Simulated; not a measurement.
A periodic model of liquid or glassy (it is in mid-quench) alumina (Al₄₈O₇₂): The frame is taken from the quench, at a set temperature of 2175 K (mean kinetic temperature of the ramp that ends there 2115 K), run with the CHGNet potential and a short-range wall. O atoms were pushed apart under 1.9 Å during the dynamics, to hinder bonds among them. The volume is set by the preparation, not predicted. It is a model cell: composition and starting density were chosen by hand, and all elements were melted together. The stretch lasted under a few ps.

```xyz
120
Lattice="11.1164 0.0000 0.0000 0.0000 11.1164 0.0000 0.0000 0.0000 11.1164" Properties=species:S:1:pos:R:3 pbc="T T T"
Al     8.3160     5.0931     8.4013
Al     6.5247     3.0672     6.7054
Al     9.6261     3.8938     3.6998
Al     4.4796     3.7663     4.2795
Al     3.2028     1.0971    10.3462
Al     6.3346     9.8566     0.0354
Al     9.7454     7.1984     0.4224
Al     1.8056     2.2906     2.7705
Al     1.1273    10.2835     3.7965
Al     6.0565     0.9903     9.2527
Al     0.4384     1.2848     0.1141
Al     2.5040     7.7749     8.0025
Al     0.2958     5.3562     6.8089
Al     9.6840     8.6542     3.3987
Al     5.1865     6.4656     9.2727
Al     3.7235     4.7615     6.8945
Al     9.5725     2.9425     6.7948
Al     1.6319     7.4996     4.9026
Al     3.8598     0.2596     7.4149
Al     1.5743     6.1252     1.0666
Al     8.6616     0.9473     4.0787
Al     8.9444     6.1431     5.4059
Al     6.1993     0.6989     5.8734
Al     6.3206     6.0397     7.0211
Al     9.0051    10.7152     1.2830
Al     4.9738     8.6187     6.3176
Al     6.9098     9.2680     8.1484
Al     1.8448     4.8214     4.1640
Al     8.0249     2.4758     0.3187
Al     5.9162     0.6315     2.3532
Al     0.3732     9.4687    10.4100
Al     2.6725     3.7523     9.7625
Al     3.3703     0.0383     4.5295
Al     6.9199     6.1042     3.5747
Al     4.5895     7.1415     0.8222
Al     0.9235     8.3387     2.0908
Al     4.1464     4.2293     1.0450
Al     7.2409     7.9487     1.4994
Al     5.2231     8.5068     3.6790
Al     3.3365    10.0934     1.4078
Al    10.5911     8.6419     7.6753
Al    10.0353     0.2443     5.9355
Al     6.7792     3.2616     2.7309
Al     7.7874     9.1525     5.8883
Al     7.4262     5.1697     0.0456
Al     0.9682     2.1329     8.1154
Al     1.5129    10.0427     7.0276
Al    10.5774     4.2479    10.9093
O      6.0638     1.5301     7.4636
O      4.6246    10.3387     3.5312
O     10.0735     8.1972    10.2472
O      5.9892     7.8948     7.5414
O      1.9038    10.0721     2.2916
O      1.1914     5.9746     5.4141
O      7.6036     0.9095     1.0985
O     10.9237    10.3038     7.0825
O     10.4960     1.4871     7.5410
O      3.8478     6.2541     7.7676
O      1.5691     6.0732     7.9609
O      2.1340    10.1382     5.2356
O      1.3569     9.3397     9.0103
O      1.3691     8.2741     6.6292
O      5.4955     4.8603     3.3380
O      5.8057     7.1894     2.3913
O      1.4519     8.0435     0.6073
O      8.5742     9.0453     7.7675
O      4.4352     0.6007     9.2119
O     11.0448     6.8860     8.1793
O      6.8025    10.4784     9.5182
O      5.9136     2.8362     5.1130
O      2.4921    10.7827     0.1039
O      6.6095    10.1529     6.7493
O      1.5828     6.8489     3.1373
O      8.9889     4.8428    10.0464
O      5.5042     4.3101     7.0975
O      4.4629     0.7540     5.7058
O      4.1177     3.0578    10.9359
O      6.6845     0.7262     4.0329
O      9.9620     2.6286    10.8740
O      7.9543     9.4797     0.6837
O      5.3568     2.4652     1.9688
O      3.7293     8.0899     5.2506
O      8.8334     2.2074     3.0270
O      8.1495     6.4550     0.8938
O      3.0252     4.1615     5.5036
O      6.2125     8.4083     5.1083
O      1.0403     1.4162     1.6586
O      2.7528     3.6442     8.0695
O      0.3255     8.6165     3.9694
O      9.0061     5.7888     7.0808
O     10.2835     8.5885     1.5562
O      6.9623     6.0286     5.3124
O      6.8438     2.2234    10.1068
O     10.7951     5.7471     0.8336
O      8.1446     4.6617     3.4281
O      3.2209     5.6543     1.1989
O      6.6903     5.8295     8.7282
O      0.6317     3.7530     3.2702
O     10.8086     0.1646     4.3464
O      8.0354     3.4838     7.2452
O      5.7234     5.3624     0.0097
O      9.7070     7.6531     5.6476
O      8.5885    10.4312     5.2187
O      9.8510     4.1973     5.3474
O     11.0865     3.8654     7.4368
O      3.7362     9.6146     7.3394
O     10.8070    10.8975     0.0776
O      1.2582     4.6671    10.5645
O      8.1972     7.6080     3.0444
O      2.6529     1.4300     3.8430
O      5.0073    11.0011     0.7658
O      3.7763     7.3837    10.1149
O      3.6075     8.4213     1.5496
O      8.8663     1.7897     5.6733
O      9.0018    10.3188     3.0275
O      2.0582     0.7244     7.7324
O      7.5366     3.7701     1.1614
O      1.6421     2.0895    10.1559
O      3.1954     3.6205     2.6906
O      6.0128     8.1603     0.4018
```

Computed with PBE, scalar-relativistic without spin-orbit coupling (plane waves to 420 eV, PAW). Sampling: the zone centre alone; Fermi-Dirac width 0.1 eV; no spin polarisation.

Q: What static pressure (without the ions' kinetic part) does the frame have on this sampling and cutoff?

A: 16.1 kbar

Q: Predict the force on each atom.

A: 
```tsv
atom	Fx	Fy	Fz
Al1	0.98	-2.28	1.41
Al2	-0.36	-1.11	-0.34
Al3	1.78	-3.75	-1.72
Al4	0.02	-1.72	-1.15
Al5	0.00	-1.44	2.23
Al6	-0.43	1.59	-0.25
Al7	1.14	-0.46	1.09
Al8	-0.42	4.44	0.32
Al9	-3.70	2.23	1.71
Al10	3.30	1.71	-0.32
Al11	-0.70	1.76	0.50
Al12	-1.00	-2.01	1.98
Al13	-0.04	3.66	2.18
Al14	-1.30	0.88	0.00
Al15	-4.33	1.16	2.41
Al16	-0.36	-1.44	3.95
Al17	2.99	-0.38	-0.78
Al18	0.82	3.85	-0.36
Al19	-0.62	1.45	1.06
Al20	-1.60	0.70	-2.15
Al21	-1.20	-4.23	0.08
Al22	-0.97	-1.79	0.87
Al23	0.78	-0.59	-2.42
Al24	-0.36	-0.02	-2.83
Al25	0.33	0.08	0.47
Al26	-2.43	1.49	0.53
Al27	2.08	1.10	3.98
Al28	-0.98	-0.36	-1.61
Al29	0.88	-4.76	-3.50
Al30	-0.59	1.23	-0.86
Al31	-0.15	-3.37	1.93
Al32	-1.40	0.85	2.51
Al33	1.87	0.86	-0.35
Al34	-0.44	-1.15	-1.60
Al35	-2.59	0.47	-0.80
Al36	-0.05	1.70	3.69
Al37	1.77	-1.41	2.95
Al38	3.50	-0.97	1.51
Al39	-3.48	0.71	-1.12
Al40	2.31	-0.53	-1.09
Al41	-1.88	-2.41	0.19
Al42	0.53	0.09	2.00
Al43	0.85	1.31	0.99
Al44	1.90	-1.89	-0.05
Al45	0.95	-1.24	0.27
Al46	-0.42	0.68	-1.33
Al47	1.50	1.30	0.37
Al48	1.29	2.38	-0.77
O49	0.60	-0.57	0.36
O50	0.32	-1.04	-1.60
O51	1.19	2.21	-2.49
O52	-0.22	-2.33	1.46
O53	-3.04	-1.09	3.28
O54	-0.85	-3.17	-0.30
O55	1.14	-1.48	0.99
O56	-0.99	-1.57	-0.53
O57	0.16	0.95	-0.33
O58	2.64	1.61	-0.01
O59	0.59	1.19	0.54
O60	0.06	1.39	-0.09
O61	0.50	-0.96	-3.05
O62	0.70	0.18	0.03
O63	1.11	-0.55	-0.43
O64	0.11	0.06	3.60
O65	-0.16	-2.75	-4.36
O66	0.92	-1.27	-1.39
O67	-2.95	-0.07	-1.54
O68	-1.20	-0.45	-0.82
O69	-1.10	-1.29	-0.25
O70	-0.73	0.35	-1.81
O71	0.01	2.86	-3.30
O72	-3.24	2.80	-1.47
O73	0.83	-1.94	-1.39
O74	-1.53	0.45	-0.47
O75	-2.64	4.04	0.44
O76	-1.81	-1.49	2.55
O77	-3.58	-1.04	-3.46
O78	1.19	-0.34	-0.38
O79	0.36	-1.76	1.39
O80	-0.99	-1.09	0.28
O81	1.75	-1.40	2.13
O82	-0.47	-1.83	-2.74
O83	0.55	4.21	-1.33
O84	0.38	2.19	-0.71
O85	0.74	-0.25	-4.49
O86	2.22	0.74	-1.50
O87	-1.11	0.05	-1.13
O88	0.35	-0.85	-0.46
O89	0.18	1.17	-0.81
O90	-0.32	0.87	0.73
O91	0.01	-1.15	2.87
O92	1.28	0.35	2.13
O93	1.14	0.74	-0.02
O94	-0.20	0.34	1.03
O95	-1.85	2.24	-0.36
O96	1.58	1.55	-0.77
O97	2.16	-0.52	0.41
O98	-0.44	0.46	1.04
O99	1.47	1.07	0.52
O100	0.18	2.41	3.64
O101	-3.02	1.34	-0.23
O102	-1.07	2.02	-2.03
O103	1.35	1.58	1.21
O104	0.53	2.30	0.36
O105	0.21	-3.39	2.00
O106	0.00	-0.81	0.54
O107	-2.77	-1.24	-0.15
O108	1.02	-1.00	0.17
O109	-0.20	-0.07	1.84
O110	1.17	-2.54	2.27
O111	1.42	-1.22	1.54
O112	2.75	-1.35	-1.19
O113	2.53	-0.82	1.59
O114	-0.03	-2.31	-0.97
O115	0.11	0.90	-2.54
O116	1.43	-0.81	-1.08
O117	-0.35	2.95	0.75
O118	0.25	-0.24	-2.75
O119	-0.24	0.86	1.65
O120	-1.84	1.26	-4.39
```
(forces in eV/Å)
